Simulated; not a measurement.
Consider KCo2Se2 (space group I4/mmm, No. 139; ferromagnetic; a cell from a computed database, its experimental status unchecked).

```xyz
5
Lattice="-1.9027 1.9027 6.5011 1.9027 -1.9027 6.5011 1.9027 1.9027 -6.5011" Properties=species:S:1:pos:R:3 pbc="T T T"
K      0.0000     0.0000     0.0000
Co     1.9027     0.0000     3.2505
Co     0.0000     1.9027     3.2505
Se     0.0000     0.0000     4.5602
Se     0.0000     0.0000     8.4420
```

Cartesian axes are those of the cell as printed.

Method: PBEsol, no spin-orbit coupling.

Base values:

- Largest site moment = 0.78 μB
- Magnetic state = ferromagnetic
- Pressure = 0.0 GPa

Perturbation: compressive biaxial strain of 2.04 % in the plane normal to [001], as in epitaxy on a mismatched substrate; the out-of-plane cell vector and the atoms relax.

**Question.** Predict the new energy relative to the base.

**Answer.** The energy grows by 5.0 meV/atom.

**Question.** Predict the new largest site moment.

**Answer.** The largest site moment shrinks by 0.11 μB to 0.67 μB.

**Question.** What does the calculation give for the magnetic state after the change?

**Answer.** The magnetic state remains ferromagnetic.

**Question.** What does the calculation give for the pressure after the change?

**Answer.** The pressure (mean of the normal stresses, compression positive) goes from zero to 1.4 GPa.

The magnetic state is the one reached from the starting moments; the real material's order can differ, and small cells can't hold many antiferromagnetic ones. Without a gap, meshes like the base's 16×16×16 leave anisotropic stresses uncertain by several tenths of a GPa, and small strain energies with them. No phonon test of stability was made.
